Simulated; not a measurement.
AlP under load (space group R3m), PBEsol with spin-orbit coupling, rigid bands. Condition of this run: uniaxial stress along [111] of -1 GPa (compression positive) (the target of the relaxation). Band gap 1.42 eV, N_c = 1.74e19 cm⁻³ and N_v = 3.43e19 cm⁻³ at 300 K, conductivity masses of 0.334 mₑ (electrons) and 0.655 mₑ (holes). Take k_BT = 0.02585 eV.

Problem. Find the intrinsic carrier density and the intrinsic Fermi level.

Solution. n_i = √(N_c N_v) exp(−E_g/2k_BT) = 2.44e19 × exp(−27.46) = 2.9e7 cm⁻³. The level lies (k_BT/2) ln(N_v/N_c) = 9 meV from mid-gap (positive towards the conduction band). Each 0.1 eV added to the gap lowers n_i by a factor of 6.9.

Problem. What thermal injection velocity √(2k_BT/πm) limits a ballistic channel?

Solution. 9.31e6 cm/s for electrons and 6.65e6 cm/s for holes, a ratio of √(m_h/m_e) = 1.40, for dilute carriers.

Problem. A film of it is 5 nm thick. Estimate the confinement energies in an infinite well.

Solution. ħ²π²/(2m t²) = 0.376 eV·nm²/(m/mₑ × t²) gives 45.0 meV for electrons and 23.0 meV for holes, so the gap would widen to about 1.49 eV. Finite barriers and nonparabolic bands lower this, and with several valleys or bands the heaviest mass along the normal sets the lowest level, not this average.

Rigid bands with the computed gap. PBEsol puts AlP's gap far too low, so the real n_i is many orders of magnitude smaller; masses take one relaxation time for all states.
